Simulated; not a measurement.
The reference is Ni₂P (space group P-62m, No. 189; a = 5.805 Å, c = 3.318 Å; non-magnetic).

Computed with Kohn–Sham DFT with the PBEsol functional, run with PAW and 420 eV plane waves, no SOC.

Before the change:

```
Property              Result
-------------------  -------
Lattice parameter a  5.805 Å
c/a ratio              0.572
```

Modification: a hydrostatic pressure of 3 GPa.

Question: Estimate the effect on the lattice parameter a and c/a ratio.

Answer: The lattice parameter a shrinks by 0.022 Å (5.805 Å → 5.783 Å); the c/a ratio stays essentially unchanged (0.572 against 0.570).

Load acts through the strain it causes; cell and atoms are relaxed under it. Whether these cells are dynamically stable was not tested. Starting moments died away, wholly or in part, for the base; another magnetic solution may exist. All final runs are without spin polarisation. An odd electron count without spin: Ni2P.
